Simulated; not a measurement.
Take MoS₂ in the 2H-MoS2 type structure (space group P6_3/mmc, No. 194; layered, stacked along the Cartesian z axis) as the base.

```
CELL_PARAMETERS angstrom
      3.17320     0.00000     0.00000
     -1.58660     2.74807     0.00000
      0.00000     0.00000    12.43700
ATOMIC_POSITIONS crystal
  Mo 0.33333 0.66667 0.25000
  Mo 0.66667 0.33333 0.75000
  S  0.33333 0.66667 0.62490
  S  0.66667 0.33333 0.12490
  S  0.66667 0.33333 0.37510
  S  0.33333 0.66667 0.87510
```

Cartesian axes are those of the cell as printed.

Method: r2SCAN+rVV10 (plane waves to 500 eV, PAW, no spin-orbit coupling), earlier PAW set.

Before the change:

The volume per atom comes out as 18.08 Å³ and the hole mass is 0.87 mₑ along c, 0.69 mₑ across (at Γ).

One thing is altered: compressive biaxial strain of 1.01 % in the plane normal to [001], as in epitaxy on a mismatched substrate; the out-of-plane cell vector and the atoms relax.

Predict the new volume per atom and hole mass.

The volume per atom falls by 0.29 Å³ (18.08 Å³ → 17.79 Å³); the hole mass changes from 0.87 mₑ along c, 0.69 mₑ across (at Γ) to 0.79 mₑ (at Γ).

The levels and masses belong to the bands next to the band gap. Effective masses come from finite differences of ±0.01 Å⁻¹. Stability against distortions was not tested.

The program is a first-principles code.
